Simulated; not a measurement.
InP under load (space group I-4m2), r2SCAN with spin-orbit coupling, rigid bands run with an electronic-structure code. Condition of this run: uniaxial stress along [001] of 5 GPa (compression positive) (the target of the relaxation). Band gap 0.67 eV, N_c = 1.07e19 cm⁻³ and N_v = 3.43e18 cm⁻³ at 300 K, conductivity masses along x (a = (0.00, 3.09, 2.55) Å; b = (3.09, 0.00, 2.55) Å; c = (3.09, 3.09, 0.00) Å) of 0.251 mₑ (electrons) and 0.477 mₑ (holes). Take k_BT = 0.02585 eV.

Task: What thermal injection velocity √(2k_BT/πm) limits a ballistic channel along the direction named?

Result: 1.07e7 cm/s for electrons and 7.79e6 cm/s for holes, a ratio of √(m_h/m_e) = 1.38, for dilute carriers.

Task: What built-in voltage has an abrupt junction with N_A = 1e16 and N_D = 1e17 cm⁻³, all dopants ionised?

Result: V_bi = E_g/e − (k_BT/e) ln(N_c N_v/(N_A N_D)) = 0.67 − 0.02585 × 10.51 = 0.40 V, for the computed gap.

Task: A film of it is 3 nm thick, with its normal along the direction named. Estimate the confinement energies in an infinite well.

Result: ħ²π²/(2m t²) = 0.376 eV·nm²/(m/mₑ × t²) gives 166 meV for electrons and 87.6 meV for holes, so the gap would widen to about 0.92 eV. Finite barriers and nonparabolic bands lower this, and with several valleys or bands the heaviest mass along the normal sets the lowest level, not this average.

Rigid bands with the computed gap; masses take one relaxation time for all states. Geometry: cell and atoms relaxed with PBEsol.
